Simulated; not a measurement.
Density of states of a (001) slab of Te (cut from a parent of space group no. 152; 3 atoms in the cell).

```yaml
crystal:
  lattice:
    - [4.52405, 0.00000, 0.00000]
    - [-2.26202, 3.91794, 0.00000]
    - [0.00000, 0.00000, 13.93340]
  atoms:
    - { symbol: Te, position: [0.25670, 0.00000, 0.35885] }
    - { symbol: Te, position: [0.00000, 0.25670, 0.50000] }
    - { symbol: Te, position: [0.74330, 0.74330, 0.64115] }
```

Computed with PBE (plane waves, PAW).

SCF settings: basis.ecutwfc = 420 eV; kpoints.mp_grid.grid = 5 5 1; hamiltonian.xc = pbe; hamiltonian.pseudopotentials = {kind: paw} (the program's default PAW files); scf.occupations.method = gaussian; scf.occupations.width = 0.2 eV. Keys of the DOS step: output.dos.nscf_kmesh.grid = 5 5 1.

The starting cell comes from a database of computed structures (which also holds hypothetical and non-ambient phases and stackings), without a prior relaxation at this level. The slab is cut from that crystal, and its faces are unrelaxed. Its lattice was rescaled in the plane by a random factor within 2.5 % of one. Spin-orbit coupling is off. Spin polarisation is off, though cut faces can carry moments.

Total DOS (both spins), as means of the tabulated values in each energy bin; the zero is the program's Fermi level or highest filled level, and the curve is cut to this window:

(E (eV), states/eV/cell): (-7.75, 0.00); (-7.25, 0.00); (-6.75, 0.00); (-6.25, 0.00); (-5.75, 0.00); (-5.25, 0.00); (-4.75, 0.00); (-4.25, 0.74); (-3.75, 2.93); (-3.25, 4.58); (-2.75, 2.37); (-2.25, 0.98); (-1.75, 0.39); (-1.25, 2.98); (-0.75, 5.86); (-0.25, 3.17); (0.25, 1.24); (0.75, 2.36)

Keys are those of the program.
